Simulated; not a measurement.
Band offset of GaP/GaAs (001) on GaP by the potential line-up, from a (001) superlattice of 8 double layers of GaP and 10 of GaAs (both in the zinc blende type), in-plane lattice that of GaP; the cell holds Ga18P8As10. Offsets are the edge of GaAs less that of GaP.

Methods: PBE (plane waves to 420 eV, PAW); r2SCAN (plane waves to 500 eV, PAW); HSE06 (plane waves to 420 eV, PAW). Geometries and values that name no level are of the first. Spin–orbit coupling is left out; PBE gaps are too small against experiment. Its k-point mesh 8×8×1, Fermi–Dirac width 0.01 eV. HSE06 ran on meshes of its own (5×5×4); its edges and gaps are taken over the mesh and over extra points off it, mostly where PBE has its edges.

| quantity (eV) | GaP | GaAs |
|---|---|---|
| valence edge over the bulk's mean potential (HSE06) | 2.932 | 1.722 |
| conduction edge over the same (HSE06) | 5.257 | 2.943 |

In the superlattice the mean electrostatic potential energy in GaAs lies +1.801 eV against that in GaP (PBE).

### Question
Work out the offsets and the type of alignment.

### Answer
Valence: 1.722 − (2.932) + (+1.801) = +0.591 eV. Conduction: 2.943 − (5.257) + (+1.801) = -0.513 eV. The junction is type I (straddling).
